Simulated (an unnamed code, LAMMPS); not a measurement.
# How the lattice constant a of Ge (model structure, from the beta-W type, Pm-3n, No. 223) moves with the method

No measured value is used here.

```json
[
 {"level (code)": "SNAP Ge_Zuo_JPCA2020.quadratic.snap (LAMMPS)", "value (Å)": "5.364"},
 {"level (code)": "LDA (unnamed code)", "value (Å)": "[?]"},
 {"level (code)": "PBE (unnamed code)", "value (Å)": "5.414"},
 {"level (code)": "PBE-D3(BJ) (unnamed code)", "value (Å)": "[?]"},
 {"level (code)": "r²SCAN (unnamed code)", "value (Å)": "5.364"},
 {"level (code)": "r²SCAN+rVV10 (unnamed code)", "value (Å)": "5.340"}
]
```

Task: Complete the blanks.

Result: 
- LDA (unnamed code), value (Å): 5.280
- PBE-D3(BJ) (unnamed code), value (Å): 5.334 (this run warned that an interatomic distance lies near a switch of the dispersion term, which can move the relaxed cell)

Cutoffs differ between the levels. The unnamed code's density-functional and Hartree–Fock values are scalar-relativistic unless marked +SOC, with PAW data made under PBE.

Machine-learned potentials (SNAP Ge_Zuo_JPCA2020.quadratic.snap) are trained on DFT data, which may include these solids.

A model structure was made by putting elements into a prototype or built by hand; it is no filed structure, need not be a known phase, and can be a saddle point held by its symmetry.
